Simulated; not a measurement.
Start of a relaxation of fcc V, six planes-slab (6 atoms):

```yaml
crystal:
  lattice:
    - [2.68000, 0.00000, 0.00000]
    - [-1.34000, 2.32095, 0.00000]
    - [0.00000, 0.00000, 28.94100]
  atoms:
    - { symbol: V, position: [0.33333, 0.66667, 0.31097] }
    - { symbol: V, position: [0.66667, 0.33333, 0.38659] }
    - { symbol: V, position: [0.00000, 0.00000, 0.46220] }
    - { symbol: V, position: [0.33333, 0.66667, 0.53780] }
    - { symbol: V, position: [0.66667, 0.33333, 0.61341] }
    - { symbol: V, position: [0.00000, 0.00000, 0.68903] }
```

Level of theory: PBE+D3(BJ) (plane waves to 420 eV, PAW). Spin–orbit coupling is left out; the runs are not spin-polarised. Its k-point mesh 21×21×1, Fermi–Dirac width 0.05 eV.

Held fixed: cell quantities c, alpha, beta; free forces relaxed under 0.01 eV/Å.

Task: What does it relax into, and how much energy is released?

Result: The energy falls by 0.259 eV, and the end has space group P-3m1, which the start had and the run cannot lower.

```yaml
crystal:
  lattice:
    - [2.55439, 0.00000, 0.00000]
    - [-1.27720, 2.21217, 0.00000]
    - [0.00000, 0.00000, 28.94100]
  atoms:
    - { symbol: V, position: [0.33333, 0.66667, 0.29992] }
    - { symbol: V, position: [0.66667, 0.33333, 0.37966] }
    - { symbol: V, position: [0.00000, 0.00000, 0.45984] }
    - { symbol: V, position: [0.33333, 0.66667, 0.54016] }
    - { symbol: V, position: [0.66667, 0.33333, 0.62034] }
    - { symbol: V, position: [0.00000, 0.00000, 0.70008] }
```
